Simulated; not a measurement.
**SiC (model structure, started from the CsCl type, Pm-3m, No. 221, 2 atoms in the cell): properties by level of theory**

```csv
level (code),equilibrium lattice constant a (Å),formation enthalpy (eV/atom)
PBE,2.642,1.872
PBEsol,2.620,1.735
r²SCAN,2.619,2.043
```

The program's density-functional and Hartree–Fock values are scalar-relativistic unless marked +SOC, with PAW data made under PBE.

A model structure was made by putting elements into a prototype or built by hand; it is no filed structure, need not be a known phase, and can be a saddle point held by its symmetry.

The program is a quantum-chemistry and plane-wave code.
